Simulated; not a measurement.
ZnS (R3m): band-edge transport data

Given:

```xyz
2
Lattice="0.0549 2.7175 2.7175 2.7175 0.0549 2.7175 2.7175 2.7175 0.0549" Properties=species:S:1:pos:R:3 pbc="T T T"
Zn     0.0095     0.0095     0.0095
S      1.3630     1.3630     1.3630
```

These are PBE with spin-orbit coupling, rigid bands (plane waves, PAW) values and carry that method's errors. Condition of this run: uniaxial stress along [111] of -3 GPa (compression positive) (the target of the relaxation). How the cell was made: cell and atoms relaxed with PBEsol, then loaded as said.

```yaml
band_gap: 2.07 eV
electron conductivity mass (300 K, dilute): 0.186 mₑ
hole conductivity mass (300 K, dilute): 0.77 mₑ
effective density of states N_c (300 K): 2.0e18 cm⁻³
effective density of states N_v (300 K): 2.7e19 cm⁻³
density_of_states_mass_electrons: 0.187 mₑ
density_of_states_mass_holes: 1.06 mₑ
Seebeck coefficient, n-type 1e19 cm⁻³, 300 K: -108 μV/K
Seebeck coefficient, p-type 1e19 cm⁻³, 300 K: 349 μV/K
```

Rigid bands; masses and Seebeck coefficients take one relaxation time τ for all states and one kind of carrier; polarons and phonon drag are left out. Geometry: cell and atoms relaxed with PBEsol.
